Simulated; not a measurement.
# HfS2: band gap against strain

HfS2 (1T layered, P-3m1, 21.646 Å³/atom at rest, c along z) under an equal strain ε in the (0001) plane with the normal axis free, as in a coherent film. PBE-D3(BJ) in a plane-wave DFT program (PAW, default set), 420 eV, 11×11×6 Γ-centred mesh, Fermi-Dirac smearing 0.05 eV; ions are relaxed within the symmetry of each cell. Gaps are the smallest over the k-mesh and a band path, without spin-orbit coupling; in all rows the valence edge lies at about 0.0 Å⁻¹ from Γ and the conduction edge at about 1.2 Å⁻¹ from Γ.

Here s stands for strain and Eg for gap.

```csv
strain (%),gap (eV)
-3.00,?
-1.50,0.76
-1.00,0.79
-0.50,0.82
0.00,0.85
```

Fit Eg of the 4 rows that show it with a straight line. Means: s -0.75000, Eg 0.805. About the means, the sum of products is 0.075000 and the sum of squares of s is 1.2500; the slope is their ratio. Least squares gives Eg = 0.850 + 0.0600·s. Residuals (row less fit): 0.000, 0.000, 0.000, 0.000; standard error 0.000 (degrees of freedom: 2). Over these rows the gap moves by 6.0 ± 0.3 eV per unit strain.

### Question
Predict the withheld Eg at s = -3.00 from the fit, and compare with the calculation.

### Answer
Eg = 0.850 + 0.0600 × (-3.0) = 0.670 eV. The calculation gives 0.55 eV, 0.120 eV below the prediction (40.0 % of the range of Eg in the table). The row lies outside the fitted rows, so this is an extrapolation. The fitted rows scatter only by rounding.

One order more, fitted to all 7 runs of the series, follows each within 0.01, but the rows from 0 to -1.50 % show no bend beyond rounding. The gap falls faster under stronger compression than their line says; these gaps alone don't tell whether by smooth curvature or by a change of the band at an edge. Spin-orbit coupling is left out, which can shift this property for HfS2. Rows are the converged runs of the series near zero and its far end; series whose fitted rows scatter by over a few per cent of the range, as at a crossing or softening among them, aren't shown in this form. Most that stay on the fit to the last digits aren't either.
